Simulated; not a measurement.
zinc blende CdTe, (001) cell, strained to CdTe -3.0% (held in plane at the lattice of CdTe strained by -3 %): strain -2.99 and -2.99 % in plane, +3.80 % along the normal after relaxing.

```
CELL_PARAMETERS angstrom
      4.53939     0.00000     0.00000
      0.00000     4.53939     0.00000
      0.00000     0.00000     6.86875
ATOMIC_POSITIONS crystal
  Cd 0.00000 0.00000 0.00000
  Te 0.50000 0.00000 0.25000
  Cd 0.50000 0.50000 0.50000
  Te 0.00000 0.50000 0.75000
```

Methods: PBE (plane waves to 420 eV, PAW); r2SCAN (plane waves to 500 eV, PAW); PBE with spin-orbit coupling (plane waves to 420 eV, PAW); HSE06 (plane waves to 420 eV, PAW); HSE06 with spin-orbit coupling (plane waves to 420 eV, PAW). Geometries and values that name no level are of the first. Values not marked SOC have no spin–orbit coupling. Its k-point mesh 7×7×5, Fermi–Dirac width 0.01 eV. HSE06 ran on meshes of its own (5×5×3, 4×4×3); its edges and gaps are taken over the mesh and over extra points off it, mostly where PBE has its edges.

All levels ran on one geometry.

```tsv
level	mesh	gap (eV)	valence edge over the mean potential (eV)	conduction edge (eV)
PBE	7×7×5	0.56	0.05	0.61
r2SCAN	7×7×5	1.05	-0.20	0.85
HSE06	5×5×3	1.40	-0.43	0.97
PBE+SOC	7×7×5	0.29	0.32	0.62
HSE06+SOC	4×4×3	1.10	-0.12	0.98
```
